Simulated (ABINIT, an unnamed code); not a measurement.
An ABINIT input for a self-consistent single point of MgSe (F-43m, 2 atoms in the cell) (DFT, PBEsol, plane waves, norm-conserving pseudopotentials (PseudoDojo nc-sr-04 PBEsol standard)):

```
# MgSe, PseudoDojo nc-sr-04 PBEsol standard
pp_dirpath "./"
pseudos "Mg.upf, Se.upf"
acell 3*1.0 Angstrom
rprim
        -0.0000000000    2.9095510000    2.9095510000
         2.9095510000    0.0000000000    2.9095510000
         2.9095510000    2.9095510000   -0.0000000000
natom 2
ntypat 2
znucl 12 34
typat 1 2
xcart
         0.0000000000    0.0000000000    0.0000000000
         1.4547755000    1.4547755000    1.4547755000
      Angstrom
ecut 43
occopt 1
nband 16
kptopt 1
ngkpt 7 7 7
nshiftk 1
shiftk 0 0 0
nstep 100
tolvrs 1.0e-10
diemac 6
prtwf 0
prtden 0
```

**Question.** Give the unnamed-code input for the same structure, mesh, smearing and functional.

**Answer.** One input that does it (others would too):

Unnamed-code input:
```yaml
crystal:
  lattice:
    - [0.00000000, 2.90955100, 2.90955100]
    - [2.90955100, 0.00000000, 2.90955100]
    - [2.90955100, 2.90955100, 0.00000000]
  atoms:
    - { symbol: Mg, position_ang: [0.00000000, 0.00000000, 0.00000000] }
    - { symbol: Se, position_ang: [1.45477550, 1.45477550, 1.45477550] }
basis:
  ecutwfc: 420.0 eV
kpoints:
  mp_grid: { grid: [7, 7, 7] }
hamiltonian:
  xc: pbesol
  pseudopotentials: { paw: { folder: ./paw }, kind: paw }
scf:
  occupations: { method: fixed }
output:
  forces: true
  eigenvalues: true
  stress: true
```

Basis, cutoffs, solver keys and any potentials are the target program's own. This input uses DFT, PBEsol, plane waves, PAW files made with PBE. Both were run: pressure 3.25 GPa in ABINIT and 3.22 in the unnamed code; gap on the mesh 2.773 eV in ABINIT and 2.779 in the unnamed code. The unnamed code's pressure is the one without its finite-basis correction.

On the unnamed code: the starting cell comes from a database of computed structures (which also holds hypothetical and non-ambient phases and stackings), without a prior relaxation at this level. For this run, on top of that: lattice scaled by 0.98. With a pressure of about 3 GPa the cell is away from its equilibrium volume at this level.

On ABINIT: the starting cell comes from a database of computed structures (which also holds hypothetical and non-ambient phases and stackings), without a prior relaxation at this level. For this run, on top of that: lattice scaled by 0.98. With a pressure of about 3 GPa the cell is away from its equilibrium volume at this level.
